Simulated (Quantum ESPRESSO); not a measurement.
A working Quantum ESPRESSO input for CdSe (P6_3mc, 12 atoms in the cell) (DFT, LDA (PZ), plane waves, GBRV 1.5 ultrasoft (LDA) pseudopotentials):

```fortran
&control
 calculation = 'scf'
 prefix = 'scf'
 outdir = './tmp/'
 pseudo_dir = './'
 tprnfor = .true.
 tstress = .true.
/
&system
 ibrav = 0
 nat = 12
 ntyp = 2
 ecutwfc = 40
 ecutrho = 200
 occupations = 'smearing'
 smearing = 'fermi-dirac'
 degauss = 0.0073499
/
&electrons
 conv_thr = 1.0d-9
 mixing_beta = 0.5
/
ATOMIC_SPECIES
Cd   112.4140  cd_lda_v1.uspp.F.UPF
Se    78.9710  se_lda_v1.uspp.F.UPF
ATOMIC_POSITIONS bohr
Cd    0.0000000000    0.0000000000    0.0000000000
Cd    0.0000000000    0.0000000000   20.4363288463
Cd    4.1647659654    2.4045287513   34.0571420224
Cd    0.0000000000    4.8090575025   13.6208131761
Cd    4.1647659654    2.4045287513    6.8052975058
Cd    0.0000000000    4.8090575025   27.2416263522
Se    0.0000000000    0.0000000000   35.7472264180
Se    0.0000000000    0.0000000000   15.3108975717
Se    4.1647659654    2.4045287513   28.9317107478
Se    0.0000000000    4.8090575025    8.4953819014
Se    4.1647659654    2.4045287513    1.6962152942
Se    0.0000000000    4.8090575025   22.1325441406
K_POINTS automatic
4 4 1  0 0 0
CELL_PARAMETERS angstrom
   4.4077984753     0.0000000000     0.0000000000
  -2.2038992377     3.8172654544     0.0000000000
   0.0000000000     0.0000000000    21.6288790000
```

The run converged in 11 iterations: free energy E − TS -12879.9921 eV; Fermi level (on the code's own zero) 4.31 eV; pressure -4.87 GPa; largest force (vector length) 0.053 eV/Å. Each of these slips is then made, one at a time:

(1)
one Se atom typed a second time at a slightly displaced position, not exactly on the first (nat = 13)

(2)
```diff
-Se    0.0000000000    4.8090575025   22.1325441406
+Se1    0.0000000000    4.8090575025   22.1325441406
```

(3)
```diff
+ celldm(1) = 8.329531
```

**Question.** What happens in each case?

**Answer.** 
(1) One atom entered twice, the copy almost on top of the first. The program stopped with an error at about iteration 1.
```
Error in routine cdiaghg (257):
S matrix not positive definite
```

(2) An atom label that is not in the list of species. The program stopped before any SCF iteration.
```
Error in routine read_cards (12):
species Se1 in ATOMIC_POSITIONS is nonexistent
```

(3) The cell or its scale given twice. The program stopped before any SCF iteration.
```
Error in routine cell_base_init (2):
lattice parameter specified twice
```

The starting cell was generated: these elements placed on a structure prototype, without a prior relaxation; it need not be a known phase or ordering of this composition. Its lattice was rescaled by a random factor within 2.5 % of one. In the base run, with a pressure of about -5 GPa the cell is away from its equilibrium volume at this level. The run gives no clean gap (levels at the Fermi energy touch, overlap or are partly filled at this smearing), which alone does not show that the compound is a metal. Without a gap this mesh is coarse (it stands for a supercell whose shortest vector is 18 Å).

Left out of this page: 4 runs of the series outside the window shown, repeating another row's setting, or not comparable.
